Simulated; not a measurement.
Given:

```
BeSe
1.0
   -0.00934     2.55554     2.57163
    2.55554    -0.00934     2.57163
    2.54620     2.54620     0.00000
Be Se
1 1
Direct
  0.99956   0.99956   0.00044
  0.25044   0.25044   0.24956
```

Level of theory: PBEsol with spin-orbit coupling, rigid bands (plane waves, PAW). Condition of this run: uniaxial stress along [110] of 1 GPa (compression positive) (the target of the relaxation). Geometry: cell and atoms relaxed with PBEsol, then loaded as said.

**Question.** Predict the electron conductivity mass (n e² τ/σ) at 300 K, by direction if it differs.

**Answer.** 0.39 (x), 0.39 (y), 0.29 (z) mₑ.

**Question.** What conductivity effective mass do dilute holes have at 300 K?

**Answer.** 0.53 (x), 0.53 (y), 0.59 (z) mₑ, from the diagonal of the conductivity tensor along the cubic axes. Under this stress x and y are not principal axes: the xy term is large for holes, which are clearly lighter along [110] than along [1-10].

**Question.** And the band gap?

**Answer.** 2.27 eV at this level; semilocal functionals usually fall short of the measured gap.

Rigid bands, one relaxation time for all states, no polarons.
